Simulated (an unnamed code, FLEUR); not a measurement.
An unnamed-code input for a self-consistent single point of Lu (P-1, 2 atoms in the cell) (DFT, PBE, plane waves, default PAW files):

Unnamed-code input:
```yaml
# Lu
crystal:
  lattice:
    - [3.51805000, 0.00000000, 0.00000000]
    - [-1.75902500, 3.04672100, 0.00000000]
    - [0.00000000, 0.00000000, 5.44608000]
  atoms:
    - { symbol: Lu, position: [0.33342200, 0.66560900, 0.25156400] }
    - { symbol: Lu, position: [0.66657800, 0.33439100, 0.74843600] }
kpoints:
  mp_grid: { grid: [7, 7, 4] }
hamiltonian:
  xc: pbe
  pseudopotentials: { kind: paw }
scf:
  occupations: { method: fermi_dirac, width: 0.1 }
output:
  forces: true
  eigenvalues: true
  stress: true
```

**Question.** Write the same calculation as an input for FLEUR.

**Answer.** One input that does it (others would too):

Input of the input generator:

```
scf Lu
&input film=f /
3.5180501895 -0.0000000440 0.0000000000
-1.7590250567 3.0467208579 0.0000000000
0.0000000000 0.0000000000 5.4460800000
1.8897261246
1.0 1.0 1.0

2
71 0.3334220000 0.6656090000 0.2515640000
71 0.6665780000 0.3343910000 0.7484360000

&comp jspins=1 /
&kpt div1=7 div2=7 div3=4 gamma=t /
&end /
```

```xml
<?xml version="1.0" encoding="UTF-8" standalone="no"?>
<fleurInput fleurInputVersion="0.39">
   <comment>
      scf Lu                                                                                              
   </comment>
   <calculationSetup>
      <cutoffs Kmax="3.8" Gmax="15.2" GmaxXC="15.2" numbands="0"/>
      <scfLoop itmax="80" minDistance="0.00001" maxIterBroyd="15" imix="Anderson" alpha="0.05" precondParam="0.0" spinf="2.0"/>
      <coreElectrons ctail="T" frcor="F" kcrel="0" coretail_lmax="0"/>
      <xcFunctional name="pbe" relativisticCorrections="F"/>
      <magnetism jspins="1"/>
      <soc l_soc="F" theta="0.0" phi="0.0" spav="F"/>
      <expertModes spex="0" secvar="F"/>
      <geometryOptimization l_f="T" forcealpha="1.0" forcemix="BFGS" epsdisp="0.00001" epsforce="0.00001"/>
      <ldaU l_linMix="F" mixParam="0.05" spinf="1.0"/>
   </calculationSetup>
   <cell>
      <bzIntegration valenceElectrons="50.0" mode="hist" fermiSmearingEnergy="0.00367493">
         <kPointListSelection listName="default-1"/>
         <!-- k-points included here -->
         <xi:include xmlns:xi="http://www.w3.org/2001/XInclude" href="kpts.xml"> </xi:include>
      </bzIntegration>
      <!-- symmetry operations included here -->
      <xi:include xmlns:xi="http://www.w3.org/2001/XInclude" href="sym.xml"> </xi:include>
      <bulkLattice scale="1.0">
         <bravaisMatrix>
            <row-1>    6.6481513507521299    -0.0000000831479495     0.0000000000000000</row-1>
            <row-2>   -3.3240756034719863     5.7574679995373543     0.0000000000000000</row-2>
            <row-3>    0.0000000000000000     0.0000000000000000    10.2915996526615672</row-3>
         </bravaisMatrix>
      </bulkLattice>
   </cell>
   <atomSpecies>
      <species name="Lutetium (Lu)" element="Lu" atomicNumber="71">
         <mtSphere radius="2.68" gridPoints="925" logIncrement="0.014"/>
         <atomicCutoffs lmax="10" lnonsphr="8"/>
         <electronConfig flipSpins="F">
            <coreConfig>(1s1/2) (2s1/2) (2p1/2) (2p3/2) (3s1/2) (3p1/2) (3p3/2) (4s1/2) (3d3/2) (3d5/2) (4p1/2) (4p3/2) (4d3/2) (4d5/2)</coreConfig>
            <valenceConfig>(5s1/2) (5p1/2) (5p3/2) (6s1/2) (4f5/2) (4f7/2) (5d3/2) (5d5/2)</valenceConfig>
            <stateOccupation state="(5d3/2)" spinUp="0.2" spinDown="0.2"/>
            <stateOccupation state="(5d5/2)" spinUp="0.3" spinDown="0.3"/>
         </electronConfig>
         <energyParameters s="6" p="6" d="5" f="4"/>
         <lo type="SCLO" l="0" n="5" eDeriv="0"/>
         <lo type="SCLO" l="1" n="5" eDeriv="0"/>
      </species>
   </atomSpecies>
   <atomGroups>
      <atomGroup species="Lutetium (Lu)">
         <relPos label="                   1">.3334220000 -.3343910000 .2515640000</relPos>
         <relPos label="                   2">-.3334220000 .3343910000 -.2515640000</relPos>
         <force calculate="T" relaxXYZ="TTT"/>
      </atomGroup>
   </atomGroups>
   <output dos="F" band="F" slice="F">
      <checks vchk="F" cdinf="F"/>
      <bandDOS minEnergy="-.5*Htr" maxEnergy="0.5*Htr" sigma="0.015" storeEVData="T"/>
      <vacuumDOS vacdos="F" integ="F" star="F" nstars="0" locx1="0.0" locy1="0.0" locx2="0.0" locy2="0.0" nstm="0" tworkf="0.0"/>
      <unfoldingBand unfoldBand="F" supercellX="1" supercellY="1" supercellZ="1"/>
      <plotting iplot="0" polar="F">
         <plot TwoD="T" vec1="  1.0  0.0  0.0" vec2="  0.0  1.0  0.0" vec3="  0.0  0.0  1.0" zero="  0.0  0.0  0.0" file="plot"/>
      </plotting>
      <chargeDensitySlicing numkpt="0" minEigenval="0.0" maxEigenval="0.0" nnne="0" pallst="F"/>
      <specialOutput eonly="F"/>
      <magneticCircularDichroism mcd="F" energyLo="-10.0" energyUp="0.0"/>
   </output>
  <!-- We include the file relax.xml here to enable relaxations (see documentation) -->
  <xi:include xmlns:xi="http://www.w3.org/2001/XInclude" href="relax.xml"> <xi:fallback/> </xi:include>
</fleurInput>
```

Basis, cutoffs, solver keys and any potentials are the target program's own. This input uses DFT, PBE, all-electron FLAPW (FLEUR), scalar-relativistic valence.

The starting cell comes from a database of computed structures (which also holds hypothetical and non-ambient phases and stackings), without a prior relaxation at this level. Its atoms were displaced at random from the sites of space group no. 194.
